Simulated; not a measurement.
Band edges of zincblende BP (F-43m) under uniaxial stress along [110]

Cell and atoms are relaxed with PBEsol to each stress (compression positive); bands and masses by PBE with spin-orbit coupling, rigid bands (plane waves, PAW). Strains are changes of length against the unloaded cell.

```xyz
2
Lattice="0.0000 2.2601 2.2601 2.2601 0.0000 2.2601 2.2601 2.2601 0.0000" Properties=species:S:1:pos:R:3 pbc="T T T"
B      0.0000     0.0000     0.0000
P      1.1300     1.1300     1.1300
```

| stress (GPa) | strain [110] (%) | strain [1−10] (%) | strain [00−1] (%) | gap (eV) | mean mₑ* |
|---|---|---|---|---|---|
| -20.00 | 6.24 | -0.11 | -1.48 | 0.362 | 0.37 |
| -12.00 | 3.46 | -0.06 | -0.80 | 0.791 | 0.36 |
| -4.00 | 1.08 | -0.02 | -0.25 | 1.102 | 0.34 |
| 0 | 0 | 0 | 0 | 1.209 | 0.33 |
| 4.00 | -1.02 | 0.02 | 0.23 | 1.102 | 0.33 |
| 12.00 | -2.90 | 0.05 | 0.66 | 0.864 | 0.33 |

[110] is the direction of the load. Masses are conductivity masses at 300 K in electron masses, harmonic means over x, y and z.

Task: From the two loads next to zero, find the Young modulus and the ratio of transverse to axial strain, taking [1−10].

Result: Between -4.00 and 4.00 GPa the strain along [110] changes by -2.10 % and that along [1−10] by 0.04 %. The modulus is 8.00/0.0210 = 380 GPa and the ratio of the strains 0.02 (PBEsol, atoms relaxed).

Task: Is the response still linear at the largest tension?

Result: The modulus predicts 5.25 % at -20.00 GPa; the table has 6.24 %, so the crystal is softer there.

Task: How fast does the gap move on either side of zero load?

Result: Under tension, (1.102 − 1.209) eV over -4.00 GPa = 27 meV/GPa, or about -9.9 eV per unit strain; under compression, (1.102 − 1.209) eV over 4.00 GPa = -27 meV/GPa, or about 10 eV per unit strain. The two slopes part by 54 meV/GPa; gaps are resolved to about 0.01 eV, which allows 5 meV/GPa, so they differ, even in sign: the gap has a turning point near zero load.

Masses are those of dilute carriers in rigid bands with one relaxation time, without polarons. Third decimals of gaps are kept for the arithmetic. Every relaxation keeps the zincblende phase (space group Imm2 under this load), so a transition, a distortion that breaks the symmetry or fracture can't show.
